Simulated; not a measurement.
Start of a relaxation of wurtzite AlN (1 0 0) on wurtzite GaN (1 0 0) (film strained to the substrate, started from cuts of the bulks and a machine-learned relaxation; slabs Ga10N10 and Al10N10; as cut, the outermost AlN layer at both interfaces has Al and N with only three neighbours each, so this is not the fully bonded, fourfold-coordinated wurtzite junction), prepared with a machine-learned potential:

```xyz
40
Lattice="5.2431 0.0000 -0.0686 0.0000 3.2185 0.0150 0.4748 1.2229 27.7308" Properties=species:S:1:pos:R:3 pbc="T T T"
Ga     2.0404     2.1026     1.7316
Ga     4.5906     3.7463     0.7286
N      4.0018     2.1347     1.7512
N      1.3374     3.7222     0.7828
Ga     2.0958     3.6455     4.5262
Ga     4.6919     2.0559     3.5623
N      4.0656     3.6566     4.5201
N      1.4246     2.0445     3.6012
Ga     2.1376     1.9924     7.2994
Ga     4.7458     3.6120     6.3575
N      4.1075     1.9971     7.2848
N      1.4746     3.6085     6.3937
Ga     2.1605     3.5888    10.0864
Ga     4.7798     1.9838     9.1309
N      4.1339     3.5910    10.0695
N      1.5036     1.9839     9.1543
Ga     2.1637     1.9964    12.9084
Ga     4.8150     3.6111    11.9148
N      4.1543     2.0007    12.8774
N      1.5334     3.6118    11.9178
Al     4.9557     2.1145    14.5615
Al     2.2093     2.1999    16.2818
N      1.4861     2.0939    14.6304
N      4.1780     2.2039    16.2692
Al     4.8849     0.5918    17.1316
Al     2.2667     0.5911    18.9457
N      1.5799     0.5844    17.1881
N      4.2310     0.5912    18.9159
Al     4.9053     2.1970    19.7597
Al     2.3068     2.1749    21.5803
N      1.6167     2.1947    19.8083
N      4.2619     2.1745    21.5501
Al     4.9338     3.7797    22.3969
Al     2.3652     3.7233    24.2125
N      1.6582     3.7769    22.4451
N      4.3059     3.7269    24.1787
Al     4.9661     2.1171    25.0727
Al     2.5389     1.9371    26.7876
N      1.6972     2.1019    25.1090
N      4.3127     1.9769    26.7550
```

These are PBE (plane waves to 420 eV, PAW) values and carry that method's errors. Spin–orbit coupling is left out; the runs are not spin-polarised. Its k-point mesh 5×7×1, Fermi–Dirac width 0.05 eV.

Held fixed: cell quantities a, b, gamma; free forces relaxed under 0.04 eV/Å.

Q: What does it relax into, and how much energy is released?

A: The energy falls by 0.160 eV, and the end has space group P1.

```xyz
40
Lattice="5.2430 0.0001 -0.0789 0.0002 3.2184 0.0291 0.4227 1.3437 27.8909" Properties=species:S:1:pos:R:3 pbc="T T T"
Ga     2.0149     2.2480     1.7641
Ga     4.5754     3.8682     0.7812
N      3.9773     2.2502     1.7646
N      1.3176     3.8653     0.8102
Ga     2.0474     3.8286     4.5619
Ga     4.6455     2.2292     3.5918
N      4.0206     3.8295     4.5544
N      1.3815     2.2280     3.6181
Ga     2.0863     2.1930     7.3353
Ga     4.6940     3.8107     6.3966
N      4.0622     2.1929     7.3249
N      1.4264     3.8106     6.4266
Ga     2.1226     3.7781    10.1404
Ga     4.7395     2.1764     9.1700
N      4.1022     3.7772    10.1334
N      1.4690     2.1772     9.1971
Ga     2.1380     2.1461    12.9518
Ga     4.7916     3.7625    11.9675
N      4.1238     2.1440    12.9420
N      1.5101     3.7643    11.9870
Al     4.9220     2.1409    14.6195
Al     2.1853     2.1348    16.3592
N      1.4442     2.1461    14.6939
N      4.1579     2.1348    16.3280
Al     4.8696     0.5177    17.1981
Al     2.2535     0.5026    19.0411
N      1.5762     0.5173    17.2708
N      4.2300     0.5027    18.9980
Al     4.8961     2.1041    19.8743
Al     2.3020     2.0875    21.7200
N      1.6226     2.1039    19.9350
N      4.2712     2.0874    21.6791
Al     4.9286     3.6886    22.5535
Al     2.3565     3.6701    24.3959
N      1.6626     3.6886    22.6161
N      4.3053     3.6705    24.3435
Al     4.9421     2.0530    25.2362
Al     2.4872     2.0236    26.9715
N      1.6718     2.0527    25.2871
N      4.2517     2.0332    26.9232
```
